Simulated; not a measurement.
Band offset of MgTe/ZnTe (001) on GaSb by the potential line-up, from a (001) superlattice of 6 double layers of MgTe and 6 of ZnTe (both in the zinc blende type), in-plane lattice that of GaSb; the cell holds Mg6Te12Zn6 (MgTe held in this type, which need not be the stable form). Offsets are the edge of ZnTe less that of MgTe.

All values below come from PBE (plane waves to 420 eV, PAW). Scalar-relativistic, without spin–orbit coupling; with elements this heavy it can move edges by tenths of an eV. Its k-point mesh 6×6×1, Fermi–Dirac width 0.01 eV.

| quantity (eV) | MgTe | ZnTe |
|---|---|---|
| valence edge over the bulk's mean potential (PBE) | -0.118 | 0.607 |
| conduction edge over the same (PBE) | 2.203 | 1.619 |

In the superlattice the mean electrostatic potential energy in ZnTe lies -0.154 eV against that in MgTe (PBE).

Problem. Work out the offsets and the type of alignment.

Solution. Valence: 0.607 − (-0.118) + (-0.154) = +0.571 eV. Conduction: 1.619 − (2.203) + (-0.154) = -0.738 eV. The junction is type I (straddling).
